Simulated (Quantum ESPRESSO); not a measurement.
Output of a Quantum ESPRESSO run (abridged):

```
     file Mo.pz-spn-kjpaw_psl.1.0.0.UPF: wavefunction(s)  4S 4D renormalized
     file Se.pz-n-kjpaw_psl.1.0.0.UPF: wavefunction(s)  4S renormalized
     G-vector sticks info
     --------------------
     sticks:   dense  smooth     PW     G-vecs:    dense   smooth      PW
     Sum         913     595    187                90907    49473    7969

     bravais-lattice index     =            4
     lattice parameter (alat)  =       6.2853  a.u.
     unit-cell volume          =     898.4602 (a.u.)^3
     number of atoms/cell      =            6
     number of atomic types    =            2
     number of electrons       =        52.00
     number of Kohn-Sham states=           31
     kinetic-energy cutoff     =      55.0000  Ry
     charge density cutoff     =     330.0000  Ry
     scf convergence threshold =      1.0E-10
     mixing beta               =       0.4000
     number of iterations used =            8  plain     mixing
     Exchange-correlation= SLA  PZ   NOGX NOGC
                           (   1   1   0   0   0   0   0)

     crystal axes: (cart. coord. in units of alat)
               a(1) = (   1.000000   0.000000   0.000000 )
               a(2) = (  -0.500000   0.866025   0.000000 )
               a(3) = (   0.000000   0.000000   4.178200 )

     reciprocal axes: (cart. coord. in units 2 pi/alat)
               b(1) = (  1.000000  0.577350 -0.000000 )
               b(2) = (  0.000000  1.154701  0.000000 )
               b(3) = (  0.000000 -0.000000  0.239338 )

     ./Mo.pz-spn-kjpaw_psl.1.0.0.UPF
     Pseudo is Projector augmented-wave + core cor, Zval = 14.0
     Shape of augmentation charge: PSQ
     Using radial grid of 1229 points,  6 beta functions with:
     Q(r) pseudized with 0 coefficients

     ./Se.pz-n-kjpaw_psl.1.0.0.UPF
     Pseudo is Projector augmented-wave + core cor, Zval =  6.0
     Shape of augmentation charge: PSQ
   [... lines left out ...]
         6        Se     tau(   6) = (   0.0000000   0.5773503   0.5475531  )

   Crystallographic axes

     site n.     atom                  positions (cryst. coord.)
         1        Mo     tau(   1) = (  0.0000000  0.0000000  0.2500000  )
         2        Mo     tau(   2) = (  0.0000000  0.0000000  0.7500000  )
         3        Se     tau(   3) = (  0.3333333  0.6666667  0.3689500  )
         4        Se     tau(   4) = (  0.6666667  0.3333333  0.6310500  )
         5        Se     tau(   5) = (  0.6666667  0.3333333  0.8689500  )
         6        Se     tau(   6) = (  0.3333333  0.6666667  0.1310500  )

     number of k points=    14  Gaussian smearing, width (Ry)=  0.0007
                       cart. coord. in units 2pi/alat
        k(    1) = (   0.0000000   0.0000000   0.0000000), wk =   0.0277778
        k(    2) = (   0.0000000   0.0000000  -0.1196688), wk =   0.0277778
        k(    3) = (   0.0000000   0.1924501   0.0000000), wk =   0.1666667
   [... 11 lines left out ...]

     Dense  grid:    90907 G-vectors     FFT dimensions: (  40,  40, 160)

     Smooth grid:    49473 G-vectors     FFT dimensions: (  30,  30, 128)

     Initial potential from superposition of free atoms

     starting charge      51.9983, renormalised to      52.0000
     Self-consistent Calculation

     iteration #  1     ecut=    55.00 Ry     beta= 0.40
     Davidson diagonalization with overlap

---- Real-time Memory Report at c_bands before calling an iterative solver
           335 MiB given to the printing process from OS
           105 MiB allocation reported by mallinfo(arena+hblkhd)
------------------
     ethr =  1.00E-02,  avg # of iterations =  2.0

     Threshold (ethr) on eigenvalues was too large:
     Diagonalizing with lowered threshold

     Davidson diagonalization with overlap

---- Real-time Memory Report at c_bands before calling an iterative solver
           390 MiB given to the printing process from OS
           129 MiB allocation reported by mallinfo(arena+hblkhd)
------------------
     ethr =  6.80E-04,  avg # of iterations =  1.1

     total energy              =   -1442.71104875 Ry
     estimated scf accuracy    <       0.37795478 Ry

     iteration #  2     ecut=    55.00 Ry     beta= 0.40
     Davidson diagonalization with overlap

   [... lines left out ...]
------------------
     ethr =  7.27E-04,  avg # of iterations =  3.9

     total energy              =   -1442.84206822 Ry
     estimated scf accuracy    <       0.01000901 Ry

   [... 7 blocks of this kind left out ...]

     iteration # 11     ecut=    55.00 Ry     beta= 0.40
     Davidson diagonalization with overlap

---- Real-time Memory Report at c_bands before calling an iterative solver
           411 MiB given to the printing process from OS
           148 MiB allocation reported by mallinfo(arena+hblkhd)
------------------
     ethr =  8.04E-10,  avg # of iterations =  2.0

     total energy              =   -1442.84505526 Ry
     estimated scf accuracy    <       0.00000004 Ry

     iteration # 12     ecut=    55.00 Ry     beta= 0.40
     Davidson diagonalization with overlap

---- Real-time Memory Report at c_bands before calling an iterative solver
           411 MiB given to the printing process from OS
           148 MiB allocation reported by mallinfo(arena+hblkhd)
------------------
     ethr =  7.69E-11,  avg # of iterations =  3.9
     End of self-consistent calculation

          k = 0.0000 0.0000 0.0000 (  6223 PWs)   bands (ev):

   -52.1720 -52.1714 -26.3804 -26.3803 -26.2128 -26.2128 -26.2126 -26.2126
    -5.7469  -5.6409  -4.7466  -4.5809   2.8081   3.4110   5.9879   6.3167
     6.3167   6.3235   6.3235   7.3115   7.3115   7.3160   7.3160   7.6298
     7.9799   8.7710  11.3075  11.3075  11.3774  11.3774  11.5753

     occupation numbers
     1.0000   1.0000   1.0000   1.0000   1.0000   1.0000   1.0000   1.0000
     1.0000   1.0000   1.0000   1.0000   1.0000   1.0000   1.0000   1.0000
     1.0000   1.0000   1.0000   1.0000   1.0000   1.0000   1.0000   1.0000
     1.0000   1.0000   0.0000   0.0000   0.0000   0.0000   0.0000

          k = 0.0000 0.0000-0.1197 (  6218 PWs)   bands (ev):

   -52.1717 -52.1717 -26.3803 -26.3803 -26.2127 -26.2127 -26.2127 -26.2127
    -5.6978  -5.6978  -4.6602  -4.6602   3.0729   3.0729   6.3200   6.3200
     6.3200   6.3200   6.6559   6.6559   7.3138   7.3138   7.3138   7.3138
     8.5610   8.5610  11.3386  11.3386  11.3386  11.3386  11.6033

     occupation numbers
     1.0000   1.0000   1.0000   1.0000   1.0000   1.0000   1.0000   1.0000
     1.0000   1.0000   1.0000   1.0000   1.0000   1.0000   1.0000   1.0000
     1.0000   1.0000   1.0000   1.0000   1.0000   1.0000   1.0000   1.0000
     1.0000   1.0000   0.0000   0.0000   0.0000   0.0000   0.0000

   [... 12 blocks of this kind left out ...]

     the Fermi energy is     9.0084 ev

!    total energy              =   -1442.84505527 Ry
     estimated scf accuracy    <          8.0E-11 Ry
     smearing contrib. (-TS)   =      -0.00000000 Ry
     internal energy E=F+TS    =   -1442.84505527 Ry

     The total energy is F=E-TS. E is the sum of the following terms:
     one-electron contribution =    -214.75202885 Ry
     hartree contribution      =     131.04237829 Ry
     xc contribution           =     -64.45663656 Ry
     ewald contribution        =    -204.39392430 Ry
     one-center paw contrib.   =   -1090.28484386 Ry
      -> PAW hartree energy AE =     207.41626714 Ry
      -> PAW hartree energy PS =    -206.12323793 Ry
      -> PAW xc energy AE      =   -1148.53170255 Ry
      -> PAW xc energy PS      =      56.95382948 Ry
      -> total E_H with PAW    =     132.33540750 Ry
      -> total E_XC with PAW   =   -1156.03450963 Ry

     convergence has been achieved in  12 iterations

     Forces acting on atoms (cartesian axes, Ry/au):

     atom    1 type  1   force =     0.00000000   -0.00000000   -0.00000000
     atom    2 type  1   force =     0.00000000    0.00000000    0.00000000
     atom    3 type  2   force =    -0.00000000    0.00000000   -0.01117343
     atom    4 type  2   force =     0.00000000   -0.00000000    0.01117343
     atom    5 type  2   force =     0.00000000   -0.00000000   -0.01117343
     atom    6 type  2   force =    -0.00000000   -0.00000000    0.01117343

     Total force =     0.022347     Total SCF correction =     0.000012

          total   stress  (Ry/bohr**3)                   (kbar)     P=      -51.70
  -0.00039469   0.00000000  -0.00000000          -58.06        0.00       -0.00
   0.00000000  -0.00039469  -0.00000000            0.00      -58.06       -0.00
  -0.00000000  -0.00000000  -0.00026496           -0.00       -0.00      -38.98

   JOB DONE.
```

Reconstruct the input of this run.

Other spellings and defaults could give the same log, and not every line can be read from it. The input that was run (DFT, LDA (PZ), plane waves, PSlibrary PAW (LDA) pseudopotentials):

```fortran
&CONTROL
  calculation = 'scf',
  prefix = 'pwscf',
  outdir = './work',
  pseudo_dir = './',
  verbosity = 'high',
  tprnfor = .true.,
  tstress = .true.,
/
&SYSTEM
  ibrav = 4,
  A = 3.3260399226,
  C = 13.8968600000,
  nat = 6,
  ntyp = 2,
  ecutwfc = 55,
  ecutrho = 330,
  occupations = 'smearing',
  smearing = 'gaussian',
  degauss = 0.000734986,
/
&ELECTRONS
  conv_thr = 1e-10,
  mixing_beta = 0.4,
/
ATOMIC_SPECIES
Mo    95.9500  Mo.pz-spn-kjpaw_psl.1.0.0.UPF
Se    78.9710  Se.pz-n-kjpaw_psl.1.0.0.UPF
ATOMIC_POSITIONS {angstrom}
Mo    0.0000000000    0.0000000000    3.4742150000
Mo    0.0000000000    0.0000000000   10.4226450000
Se    0.0000000000    1.9202900447    5.1272464970
Se    1.6630199613    0.9601450223    8.7696135030
Se    1.6630199613    0.9601450223   12.0756764970
Se    0.0000000000    1.9202900447    1.8211835030
K_POINTS {automatic}
6 6 2  0 0 0
```

The starting cell comes from a database of computed structures (which also holds hypothetical and non-ambient phases and stackings), without a prior relaxation at this level. With a pressure of about -5 GPa the cell is away from its equilibrium volume at this level.
